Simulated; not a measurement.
Consider the following.

End structure of CF2 on the (100) surface of silicon (p(2x2) alternately buckled dimers; a constructed slab, bottom: dihydride, held), one in a cell of 60 Å², started at the site 'hollow Si-Si-Si over Si at depth 2.7 Å':

```yaml
crystal:
  lattice:
    - [7.73575, 0.00000, 0.00000]
    - [0.00000, 7.73575, 0.00000]
    - [0.00000, 0.00000, 30.00000]
  atoms:
    - { symbol: Si, position: [0.25000, 0.00000, 0.35325] }
    - { symbol: Si, position: [0.75000, 0.00000, 0.35325] }
    - { symbol: Si, position: [0.25000, 0.50000, 0.35325] }
    - { symbol: Si, position: [0.75000, 0.50000, 0.35325] }
    - { symbol: Si, position: [0.25000, 0.25000, 0.39883] }
    - { symbol: Si, position: [0.75000, 0.25000, 0.39883] }
    - { symbol: Si, position: [0.25000, 0.75000, 0.39883] }
    - { symbol: Si, position: [0.75000, 0.75000, 0.39883] }
    - { symbol: Si, position: [0.99745, 0.25008, 0.44428] }
    - { symbol: Si, position: [0.50255, 0.24992, 0.44428] }
    - { symbol: Si, position: [0.99745, 0.74992, 0.44428] }
    - { symbol: Si, position: [0.50255, 0.75008, 0.44428] }
    - { symbol: Si, position: [0.99363, 0.00000, 0.49012] }
    - { symbol: Si, position: [0.50386, 0.00000, 0.49013] }
    - { symbol: Si, position: [0.99575, 0.50000, 0.48934] }
    - { symbol: Si, position: [0.50618, 0.50000, 0.48933] }
    - { symbol: Si, position: [0.24830, 0.99999, 0.53269] }
    - { symbol: Si, position: [0.74865, 0.00000, 0.53914] }
    - { symbol: Si, position: [0.25115, 0.50000, 0.53135] }
    - { symbol: Si, position: [0.75152, 0.50000, 0.53757] }
    - { symbol: Si, position: [0.25482, 0.25255, 0.57623] }
    - { symbol: Si, position: [0.74717, 0.25352, 0.58536] }
    - { symbol: Si, position: [0.25481, 0.74744, 0.57624] }
    - { symbol: Si, position: [0.74716, 0.74648, 0.58537] }
    - { symbol: Si, position: [0.01324, 0.25290, 0.62625] }
    - { symbol: Si, position: [0.48503, 0.26696, 0.62772] }
    - { symbol: Si, position: [0.01322, 0.74714, 0.62626] }
    - { symbol: Si, position: [0.48504, 0.73304, 0.62773] }
    - { symbol: Si, position: [0.10892, 0.00002, 0.66078] }
    - { symbol: Si, position: [0.41686, 0.00000, 0.66114] }
    - { symbol: Si, position: [0.14873, 0.50002, 0.65360] }
    - { symbol: Si, position: [0.43497, 0.49999, 0.67860] }
    - { symbol: H, position: [0.39698, 0.00000, 0.32167] }
    - { symbol: H, position: [0.10302, 0.00000, 0.32167] }
    - { symbol: H, position: [0.89698, 0.00000, 0.32167] }
    - { symbol: H, position: [0.60302, 0.00000, 0.32167] }
    - { symbol: H, position: [0.39698, 0.50000, 0.32167] }
    - { symbol: H, position: [0.10302, 0.50000, 0.32167] }
    - { symbol: H, position: [0.89698, 0.50000, 0.32167] }
    - { symbol: H, position: [0.60302, 0.50000, 0.32167] }
    - { symbol: C, position: [0.26078, 0.99994, 0.71339] }
    - { symbol: F, position: [0.25843, 0.14274, 0.74016] }
    - { symbol: F, position: [0.25839, 0.85677, 0.74005] }
```

Set-up: 43 atoms, 10.6 Å thick at the start with caps and adatoms under the adsorbate (thin: gaps and levels are the slab's own); mesh 3x3x1; 0.01 eV smearing; dipole correction on; 20 atoms held, the rest relaxed; no symmetry held; no spin, no spin-orbit, no U, no dispersion correction. At the end it is bonded to 2 Si. In PBE it is, or lies within 0.03 eV of, the lowest of the starts that converged.

A negative adsorption energy means that the adsorbate is more stable on the surface than in its reference.

What is the computed adsorption energy against CF4(g) − F2(g) (PBE)?

5.24 eV

What change of the step from the bottom to the top vacuum level, against the clean slab does PBE give?

0.41 eV
